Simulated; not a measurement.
Subject: the strain energy of SiC, cell A over cell B. The value is E(A) − E(B), in meV per atom.

A: SiC (2H, wurtzite, P6₃mc), 4 atoms in the cell, strained: lattice held at the given values, k-point mesh 11×11×6 on the run's own vectors.
```
CELL_PARAMETERS angstrom
      3.19645     0.00000     0.00000
     -1.59823     2.76821     0.00000
      0.00000     0.00000     4.94435
ATOMIC_POSITIONS crystal
  Si 0.33333 0.66667 0.49651
  Si 0.66667 0.33333 0.99651
  C  0.33333 0.66667 0.87849
  C  0.66667 0.33333 0.37849
```

B: SiC (2H, wurtzite, P6₃mc), 4 atoms in the cell, strained: lattice held at the given values, k-point mesh 11×11×6 on the run's own vectors.
```
CELL_PARAMETERS angstrom
      3.07351     0.00000     0.00000
     -1.53676     2.66174     0.00000
      0.00000     0.00000     5.04525
ATOMIC_POSITIONS crystal
  Si 0.33333 0.66667 0.49960
  Si 0.66667 0.33333 0.99960
  C  0.33333 0.66667 0.87540
  C  0.66667 0.33333 0.37540
```

All numbers come from an electronic-structure code, plane waves with PAW, the program's default PAW set, cutoff 420 eV, 500 eV for r2SCAN. The structures are at rest with PBE, within the held lattices; other levels are single points on them. HSE06 runs on coarser k-point meshes, mended by the PBE difference between the two meshes. Neutral cells; Fermi-Dirac smearing of at most 0.05 eV in the solids, energies taken to zero width. The lattices are those relaxed with PBE or held as stated, so at other levels the solids can be strained, which adds to the spread. A dispersion term (D3(BJ), or D4 for r2SCAN) was computed beside these levels and is taken off wherever the name lacks it. No zero-point or thermal terms. No phonons were computed, so the higher form may be unstable once its symmetry is let go.

**Question.** What value does PBE give?

**Answer.** 45 meV/atom for A less B, so SiC (2H, wurtzite, P6₃mc) (B) lies lower.

**Question.** What do the other levels give, and how wide is the spread?

**Answer.** 
```
Functional  value (meV/atom)  less PBE
----------  ----------------  --------
r2SCAN                    62        17
HSE06                     65        20
```

The levels span 20 meV/atom, from PBE (45) to HSE06 (65).
